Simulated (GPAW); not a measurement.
Converging the SCF threshold: I (Cm, 4 atoms in the cell)

```yaml
crystal:
  lattice:
    - [2.40218, -3.64590, 0.00000]
    - [2.40218, 3.64590, 0.00000]
    - [0.00000, 0.00000, 9.81937]
  atoms:
    - { symbol: I, position: [0.84600, 0.84600, 0.88809] }
    - { symbol: I, position: [0.65400, 0.65400, 0.38300] }
    - { symbol: I, position: [0.34600, 0.34600, 0.61700] }
    - { symbol: I, position: [0.15400, 0.15400, 0.11700] }
```

Computed with PBE, GPAW PAW datasets PBE (gpaw-data 1.0.1) (plane waves; GPAW).

Base settings: mode = pw; ecut = 600 eV; xc = PBE; kpts = 3 3 1; mesh shift (steps) = 0 0 0; occupations.name = fermi-dirac; occupations.width = 0.02 eV; nbands = -6; convergence.density = 1e-05 e/electron; convergence.bands = -4.

Moved along: convergence.density, convergence.eigenstates.

The mesh stays at the base's, so the ladder's end is converged at best in this setting alone.

Only quantities that move along the ladder and can be compared are tabulated; the gap is left out on so coarse a mesh.

The count of work is k-points × plane waves × bands × iterations; it is no time. 

The starting cell has typed, rounded lattice constants, without a prior relaxation at this level. Its lattice was rescaled by up to half a per cent. One atom was moved a little off its site on purpose. In the base run, forces exceed 1 eV/Å.

Steps (convergence.energy): 0.004 eV/electron; 0.0004 eV/electron; 4e-05 eV/electron; 4e-06 eV/electron; 4e-07 eV/electron; 4e-08 eV/electron; 4e-09 eV/electron; 4e-10 eV/electron; 4e-12 eV/electron; 4e-14 eV/electron.

Problem. What is the coarsest convergence.energy that holds the forces within 0.02 eV/Å of the last step, with all finer ones?

Solution. 4e-05 eV/electron, at 0.32 of the last step's count of work; the step before is off by 0.024 eV/Å.

```csv
convergence.energy,largest difference of a force vector from the last step's (eV/Å),count of work / last
0.004 eV/electron,0.082,0.19
0.0004 eV/electron,0.024,0.26
4e-05 eV/electron,0.005,0.32
4e-06 eV/electron,0.002,0.38
4e-07 eV/electron,0.001,0.45
4e-08 eV/electron,0.000,0.53
4e-09 eV/electron,0.000,0.60
4e-10 eV/electron,0.000,0.72
4e-12 eV/electron,0.000,0.79
4e-14 eV/electron,0.000,1.0
```
